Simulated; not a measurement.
Start from WS2 in the 2H-MoS2 type structure (space group P6_3/mmc, No. 194; a = 3.115 Å, c = 11.773 Å; layered, stacked along the Cartesian z axis).

Structures relaxed with plane-wave PAW DFT at the PBEsol-D3(BJ) level (unnamed code 420 eV), spin-orbit coupling left out.

Base:

Simulated powder pattern, Cu Kα1, λ = 1.54056 Å (kinematic, ideal powder, no thermal factors, no anomalous dispersion; the 8 strongest lines at most, above 2 %, up to 2θ = 90°):

| 2θ (°) | I/Imax (%) | hkl |
|---|---|---|
| 15.04 | 100 | (002) |
| 33.18 | 23 | (100) |
| 34.07 | 41 | (101) |
| 36.61 | 18 | (102) |
| 40.55 | 73 | (103) |
| 51.47 | 31 | (105) |
| 59.29 | 18 | (110) |
| 61.54 | 17 | (112) |

Now apply this change: Ru takes the place of S on all its sites, then cell and atoms are relaxed.

Problem. Where do the lines fall after the change?

Solution. 
Simulated powder pattern, Cu Kα1, λ = 1.54056 Å (kinematic, ideal powder, no thermal factors, no anomalous dispersion; the 8 strongest lines at most, above 2 %, up to 2θ = 90°):

```tsv
2θ (°)	I/Imax (%)	hkl
38.22	24	(100)
41.71	25	(006)
43.76	100	(103)
57.85	14	(106)
69.10	17	(110)
77.57	18	(109)
84.07	20	(116)
85.47	15	(203)
```

The indices refer to each structure's own conventional cell; one index is shown for lines that coincide.

Stability against distortions was not tested. As relaxed here, Ru2W is a hypothetical phase, not in the database extracts checked. The final runs are not spin-polarised. Ru2W changed shape or symmetry markedly on relaxing and may have left the parent's structure type.
